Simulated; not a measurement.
A 96-atom cell of H on the O site in alpha cristobalite, charge −1, off equilibrium (a step of a relaxation). Calculation: PBE, PAW (plane waves to 420 eV). 2×2×2 shifted k-points, no spin polarisation. The relaxation began from the geometry relaxed at the charge before, with small random moves.

```
96
Lattice="10.166 0.000 0.000 0.000 10.166 0.000 0.000 0.000 14.198" Properties=species:S:1:pos:R:3 pbc="T T T"
Si     1.060     3.994     1.771
Si     1.456     1.441     0.016
Si     3.554     3.623     3.601
Si     4.136     1.087     5.324
H      0.287     1.163     5.497
O      1.097     0.436     1.241
O      1.343     2.967     0.550
O      2.034     3.697     3.038
O      3.288     1.337     6.681
O      3.809     2.116     4.122
O      3.728     4.672     4.835
O      4.572     3.966     2.370
Si     1.115     4.086     8.928
Si     1.694     1.550     7.176
Si     3.610     3.536    10.697
Si     4.019     0.977    12.460
O      0.448     1.225    12.961
O      1.434     0.527     8.427
O      1.530     3.075     7.733
O      2.092     3.835    10.193
O      2.975     1.167    13.698
O      3.694     2.004    11.248
O      3.948     4.546    11.907
O      4.625     3.698     9.441
Si     1.027     9.075     1.804
Si     1.555     6.543     0.009
Si     3.575     8.721     3.553
Si     3.980     6.196     5.333
O      0.444     6.314     5.931
O      1.296     5.505     1.234
O      1.400     8.059     0.586
O      2.038     8.918     3.067
O      2.986     6.530     6.577
O      3.743     7.198     4.084
O      3.874     9.752     4.756
O      4.558     8.988     2.285
Si     1.115     9.163     8.946
Si     1.473     6.638     7.145
Si     3.630     8.635    10.637
Si     4.080     6.101    12.380
O      0.498     6.305    13.005
O      1.257     5.615     8.392
O      1.238     8.161     7.706
O      2.091     8.797    10.143
O      3.057     6.378    13.625
O      3.787     7.089    11.120
O      3.929     9.629    11.894
O      4.628     8.932     9.390
Si     6.079     4.133     1.784
Si     6.551     1.531     0.056
Si     8.667     3.617     3.498
Si     9.033     1.002     5.120
O      5.720     1.193     5.774
O      6.350     0.482     1.274
O      6.332     3.035     0.614
O      7.133     3.996     2.997
O      8.176     1.343     6.539
O      8.604     2.055     3.970
O      9.058     4.526     4.812
O      9.678     3.834     2.274
Si     6.123     3.985     8.861
Si     6.674     1.472     7.069
Si     8.698     3.628    10.630
Si     9.069     1.103    12.444
O      5.517     1.234    13.028
O      6.383     0.430     8.276
O      6.447     2.974     7.631
O      7.184     3.802    10.074
O      8.075     1.430    13.688
O      8.845     2.107    11.197
O      8.944     4.667    11.864
O      9.745     3.866     9.413
Si     6.085     9.107     1.728
Si     6.560     6.624    -0.070
Si     8.602     8.548     3.506
Si     9.109     6.052     5.351
O      5.524     6.314     5.843
O      6.221     5.626     1.161
O      6.295     8.151     0.423
O      7.100     8.654     2.908
O      8.050     6.244     6.578
O      8.800     7.062     4.123
O      8.761     9.674     4.680
O      9.677     8.793     2.311
Si     6.159     9.091     8.845
Si     6.540     6.518     7.089
Si     8.678     8.728    10.675
Si     9.147     6.178    12.435
O      5.612     6.321    12.853
O      6.182     5.510     8.309
O      6.423     8.043     7.632
O      7.173     8.819    10.094
O      8.114     6.465    13.655
O      8.945     7.213    11.198
O      8.830     9.740    11.941
O      9.720     9.110     9.486
```

**Question.** Which atoms (counted from 1) feel the largest forces, and how much energy is released by the end of this relaxation?

**Answer.** 
```json
[
 {"atom": "Si14", "Fx": "-1.16", "Fy": "-0.93", "Fz": "-3.01", "size (eV/Å)": "3.36"},
 {"atom": "O83", "Fx": "-0.88", "Fy": "-2.65", "Fz": "-1.06", "size (eV/Å)": "2.99"},
 {"atom": "Si37", "Fx": "-1.13", "Fy": "2.54", "Fz": "-0.96", "size (eV/Å)": "2.94"},
 {"atom": "O18", "Fx": "-0.02", "Fy": "-1.70", "Fz": "2.22", "size (eV/Å)": "2.79"},
 {"atom": "Si52", "Fx": "0.57", "Fy": "1.55", "Fz": "1.96", "size (eV/Å)": "2.57"},
 {"atom": "O19", "Fx": "0.14", "Fy": "1.77", "Fz": "1.20", "size (eV/Å)": "2.14"}
]
```
Relaxation lowers the energy by 1.81 eV.
